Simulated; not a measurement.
Base system: PbI2 in the CdI2 type structure (space group P-3m1, No. 164; a = 4.5599 Å, c = 7.0539 Å). Axes: x lies along a and z along c of the hexagonal cell.

Level of theory: DFT with r2SCAN+rVV10, PAW potentials and a 500 eV plane-wave cutoff, no spin-orbit coupling.

For the base:

| Property | Value |
|---|---|
| Band gap | 2.58 eV |

Perturbation: tensor shear ε_xz = −1.19 % (engineering shear γ = -0.0238); the atoms relax in the strained cell.

Q: Estimate the effect on the energy relative to the base.

A: The energy goes up by 0.5 meV/atom.

Q: What happens to the largest internal atomic displacement?

A: The largest internal atomic displacement comes out as 0.039 Å.

Q: How does this affect the band gap?

A: The band gap is still 2.58 eV.

Q: What does the calculation give for the stress after the change?

A: The stress (xx, yy, zz, yz, xz, xy; compression positive) is (0.03, 0.02, 0.05, -0.02, 0.15, -0.08) GPa.

With I and Pb present, leaving out spin-orbit coupling can change the band edges. Whether these cells are dynamically stable was not tested.
